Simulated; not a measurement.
BeS under load (space group R3m), PBEsol with spin-orbit coupling, rigid bands. Condition of this run: uniaxial stress along [111] of 2 GPa (compression positive) (the target of the relaxation). Band gap 2.81 eV, N_c = 1.97e19 cm⁻³ and N_v = 1.93e19 cm⁻³ at 300 K, direction-averaged conductivity masses of 0.366 mₑ (electrons) and 0.631 mₑ (holes, strongly anisotropic under this stress). Take k_BT = 0.02585 eV.

Question: Find the intrinsic carrier density and the intrinsic Fermi level.

Answer: n_i = √(N_c N_v) exp(−E_g/2k_BT) = 1.95e19 × exp(−54.35) = 4.9e-5 cm⁻³. The level lies (k_BT/2) ln(N_v/N_c) = 0 meV from mid-gap (positive towards the conduction band). Each 0.1 eV added to the gap lowers n_i by a factor of 6.9.

Question: What thermal injection velocity √(2k_BT/πm) limits a ballistic channel?

Answer: 8.89e6 cm/s for electrons and 6.77e6 cm/s for holes, a ratio of √(m_h/m_e) = 1.31, for dilute carriers with the direction-averaged masses. Holes are faster along [111] and slower across it.

Question: A film of it is 8 nm thick. Estimate the confinement energies in an infinite well.

Answer: ħ²π²/(2m t²) = 0.376 eV·nm²/(m/mₑ × t²) gives 16.1 meV for electrons and 9.31 meV for holes, so the gap would widen to about 2.84 eV. Finite barriers and nonparabolic bands lower this, and with several valleys or bands the heaviest mass along the normal sets the lowest level, not this average.

Rigid bands with the computed gap, which PBEsol underestimates, so the true n_i is far lower; masses take one relaxation time for all states.
